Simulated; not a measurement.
A (4,4) carbon nanotube, off equilibrium:

```yaml
crystal:
  lattice:
    - [16.50000, 0.00000, 0.00000]
    - [0.00000, 16.50000, 0.00000]
    - [0.00000, 0.00000, 2.46600]
  atoms:
    - { symbol: C, position: [0.65918, 0.54265, 0.50000] }
    - { symbol: C, position: [0.64272, 0.58240, 0.00000] }
    - { symbol: C, position: [0.58240, 0.64272, 0.00000] }
    - { symbol: C, position: [0.54265, 0.65918, 0.50000] }
    - { symbol: C, position: [0.45735, 0.65918, 0.50000] }
    - { symbol: C, position: [0.41760, 0.64272, 0.00000] }
    - { symbol: C, position: [0.35728, 0.58240, 0.00000] }
    - { symbol: C, position: [0.34082, 0.54265, 0.50000] }
    - { symbol: C, position: [0.34082, 0.45735, 0.50000] }
    - { symbol: C, position: [0.35728, 0.41760, 0.00000] }
    - { symbol: C, position: [0.41760, 0.35728, 0.00000] }
    - { symbol: C, position: [0.45735, 0.34082, 0.50000] }
    - { symbol: C, position: [0.54265, 0.34082, 0.50000] }
    - { symbol: C, position: [0.58240, 0.35728, 0.00000] }
    - { symbol: C, position: [0.64272, 0.41760, 0.00000] }
    - { symbol: C, position: [0.65918, 0.45735, 0.50000] }
```

These are PBE (plane waves to 420 eV, PAW) values and carry that method's errors. Mesh 1×1×30. No spin polarisation. One-dimensional cell, images about 11 Å apart. An idealised model, rolled from the flat sheet. Fermi–Dirac width 0.05 eV.

Question: What forces act on the atoms (eV/Å, in the order given)?

Answer: 
| atom | Fx | Fy | Fz |
|---|---|---|---|
| C1 | 0.337 | 0.217 | 0.000 |
| C2 | 0.392 | 0.085 | 0.000 |
| C3 | 0.085 | 0.392 | 0.000 |
| C4 | 0.217 | 0.337 | 0.000 |
| C5 | -0.217 | 0.337 | 0.000 |
| C6 | -0.085 | 0.392 | 0.000 |
| C7 | -0.392 | 0.085 | 0.000 |
| C8 | -0.337 | 0.217 | 0.000 |
| C9 | -0.337 | -0.217 | 0.000 |
| C10 | -0.392 | -0.085 | 0.000 |
| C11 | -0.085 | -0.392 | 0.000 |
| C12 | -0.217 | -0.337 | 0.000 |
| C13 | 0.217 | -0.337 | 0.000 |
| C14 | 0.085 | -0.392 | 0.000 |
| C15 | 0.392 | -0.085 | 0.000 |
| C16 | 0.337 | -0.217 | 0.000 |
